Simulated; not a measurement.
An input for TaS2 alone, frozen as in the stack (TaS2 trigonal-prismatic (1H)):

Input:
```yaml
crystal:
  lattice:
    - [3.217135496, 0.0, 0.0]
    - [-1.608567748, 2.786121067, 0.0]
    - [0.0, 0.0, 27.49]
  atoms:
    - { symbol: S, position: [0.666666667, 0.333333333, 0.563581642] }
    - { symbol: Ta, position: [0.0, 0.0, 0.621472187] }
    - { symbol: S, position: [0.666666667, 0.333333333, 0.679736997] }
  symmetry: { detect: true }
basis:
  ecutwfc: 420
  ecutrho_ratio: 4
  xc_grid: 2
kpoints:
  mp_grid: { grid: [15, 15, 1] }
hamiltonian:
  xc: pbe
  dispersion: d3bj
  pseudopotentials: { kind: paw }
scf:
  n_extra_bands: 13
  occupations: { method: fermi_dirac, width: 0.05 }
output:
  forces: true
  eigenvalues: true
efield:
  axis: 3
  dipole_correction: true
```

Level of theory: PBE+D3(BJ) (plane waves to 420 eV, PAW). Scalar-relativistic, without spin–orbit coupling; the runs are not spin-polarised. Its k-point mesh 15×15×1, Fermi–Dirac width 0.05 eV. A dipole correction is on.

Task: Write the closing report of this run, without the band table and long remarks, to eight decimals at most.

Result: 
```
SCF converged after 8 iterations
an eigenvalue changed by more than its tolerance at an iteration that met the thresholds in force, so the SCF went on 1 time …
Free energy (F): -11740.339723 eV
Harris-Foulkes:  -11740.339723 eV  (|F-HF|=9.08e-9)
Internal energy: -11740.320643 eV  (E = F + TS)
E sigma→0 (E₀):  -11740.330183 eV
Entropy (-TS):   -0.019080 eV (-6.360 meV/atom)
Fermi energy:    -2.205956 eV
Dipole field:    D = -0.000891 V/Å  (p = -0.001213 e·Å, saw-weighted, corrected)
Work function:   Φ+ = 5.8321 eV   Φ− = 5.8076 eV
Levels:          The Fermi level and band energies are counted from a zero that moves with the ramp; work functions are not
--- Per-component energies (eV) ---
  E_band       = -484.372800
  E_kinetic    = 583.619346
  E_local      = -21597.575138  (includes V_loc(G=0)·N_el)
  E_nonlocal   = 71.748040
  E_hartree    = 10481.258327
  E_xc         = -414.387528
  E_vxc        = -381.153434  (∫ρ·V_xc dr)
  E_paw        = -9597.641953  (= ΣΔE_a)
  E_vpaw       = -123.528169  (= ΣTr[D̂ρ^β])
  E_aug_tail   = 0.000143  (compensation charges beyond the density's cutoff)
  E_efield     = 0.000001  (sawtooth field / dipole correction)
  E_vefield    = -0.000058  (∫n·V_field dr)
  E_ewald      = 8733.573262
  E_disp       = -0.915144  (pairwise vdW)
  E_smearing   = -0.019080  (= −TS)
  E_closure    = 0.000000  (closes the sum)
  Σ components = -11740.339723   (vs F -11740.339723, Δ=0.00e0)
--- Forces (eV/Å), atoms counted from 1 ---
  atom   1  S      0.00000000    0.00000000    -0.08789572
  atom   2  Ta     0.00000000     0.00000000     0.13413923
  atom   3  S      0.00000000    0.00000000    -0.04625343
  max |Σ_I F_I| component: 9.92e-6 eV/Å
```

Cost: roughly 18 core-seconds.
